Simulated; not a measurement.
**Point defect Se on the N site (Se_N) in metastable zinc-blende InN**

These are PBE, PAW (plane waves to 420 eV) values and carry that method's errors. Cell and caveats: 64-site cell; 2×2×2 shifted k-points; start: the N site; no spin–orbit coupling; finite-size errors of tenths of an eV.

Neighbours after relaxation, in Å: of the Se atom: In 2.58, In 2.58, In 2.58, In 2.58.

| charge | moment (μB) | largest move off a lattice site (Å) |
|---|---|---|
| 0† | quenched | 0.39 |

† Not settled in this cell, so no level is given: charge 0: a level filled in part.

Starting moments that weren't kept: charge 0 began with 1 μB and ended with 0.0.
